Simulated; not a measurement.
# RbCl under a change: isotropic strain −5.71 %

Start from RbCl in the rock salt structure (space group Fm-3m, No. 225; a = 6.614 Å).

One thing is altered: the cell is scaled by 0.9429 in all directions; the atoms relax in the strained cell.

Method: r2SCAN (PAW, no SOC). k-mesh 9×9×9 (Γ-centred); smearing 0.05 eV (Fermi–Dirac).

* **Volume per atom**: 30.32 Å³ (base 36.16 Å³)
* **Space group**: Fm-3m (No. 225) (base Fm-3m (No. 225))
* **Shortest interatomic distance**: 3.118 Å (base 3.307 Å)
* **Energy relative to the base (free energy F)**: +71 meV/atom
* **Pressure**: 46.2 kbar (base 0.1 kbar)
* **Band gap**: 6.18 eV (base 5.55 eV)
* **Gap character**: direct at Γ (base direct at Γ)
* **Width of the top valence band**: 0.50 eV (base 0.32 eV)
* **Electron mass**: 0.40 mₑ (at Γ) (base 0.43 mₑ (at Γ))
* **Valley order (the lowest conduction-band minima on the path, energy above the VBM, named in the base's zone)**: Γ 6.18 eV; X along ⟨100⟩ 6.46 eV (base Γ 5.55 eV; X along ⟨100⟩ 6.67 eV)

Effective masses come from finite differences of ±0.01 Å⁻¹. No phonon test of stability was made.
